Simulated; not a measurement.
Ca: response to strain

The reference is Ca in the fcc (Cu type) structure (space group Fm-3m, No. 225; a = 5.456 Å; relaxed with 0.1 eV smearing). Axes: x, y, z lie along the cube axes.

Strains are applied to the cell and any free atomic positions relax; under biaxial strain the out-of-plane vector relaxes too; under stress the whole cell relaxes.

The values are results of PBEsol (PAW, no SOC), not measurements.

Notes on the quantities. energy relative to the base: free energy F.

```json
[
 {"change": "base", "energy relative to the base": "0 meV/atom", "shortest interatomic distance": "3.858 Å", "space group": "Fm-3m (No. 225)"},
 {"change": "biaxial strain +1.30 %, plane normal [001], relaxed out of plane", "energy relative to the base": "?", "shortest interatomic distance": "?", "space group": "I4/mmm (No. 139)"},
 {"change": "isotropic strain −3.17 %", "energy relative to the base": "+22 meV/atom", "shortest interatomic distance": "3.736 Å", "space group": "Fm-3m (No. 225)"},
 {"change": "isotropic strain −0.35 %", "energy relative to the base": "+0.3 meV/atom", "shortest interatomic distance": "3.844 Å", "space group": "Fm-3m (No. 225)"},
 {"change": "tensor shear ε_yz = −0.58 %", "energy relative to the base": "+0.3 meV/atom", "shortest interatomic distance": "?", "space group": "Immm (No. 71)"},
 {"change": "uniaxial stress, 2 GPa tension along z", "energy relative to the base": "?", "shortest interatomic distance": "3.716 Å", "space group": "I4/mmm (No. 139)"}
]
```

**Question.** What belongs in the blanks?

**Answer.** 
- biaxial strain +1.30 %, plane normal [001], relaxed out of plane, energy relative to the base: +0.7 meV/atom
- biaxial strain +1.30 %, plane normal [001], relaxed out of plane, shortest interatomic distance: 3.848 Å
- tensor shear ε_yz = −0.58 %, shortest interatomic distance: 3.835 Å
- uniaxial stress, 2 GPa tension along z, energy relative to the base: +26 meV/atom

Beyond what the load breaks, stability against distortions was not tested.
